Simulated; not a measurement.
## One system, several functionals: GaN (wurtzite), prismatic {10-10} plane, cut in the gap of 1.86 Å between GaN and GaN layers, slip along 1/3<11-20>

Plane waves (420 eV; r2SCAN 500 eV), PAW. Every level runs on PBE's geometry and lattice, references too; where a level's own lattice differs, its energies carry a bias. One fault in a tilted cell, atoms relaxed along the normal alone, height held. The relaxation kept the symmetry of its start, so a lower minimum of less symmetry isn't excluded. Γ-centred 8×5×2 mesh, Fermi-Dirac smearing of 0.05 eV. No spin-orbit coupling.

```csv
level,"highest fault energy of the shifts 1/6, 1/3, 1/2 and 2/3 (J/m²)",pressure of the bulk reference at PBE's lattice (GPa),cost of a single point against PBEsol's (rough)
LDA,2.48,-11.0,1.0
PBEsol,2.37,-5.9,1
PBE,2.34,0.0,like PBEsol
r2SCAN,2.55,-6.1,2
```
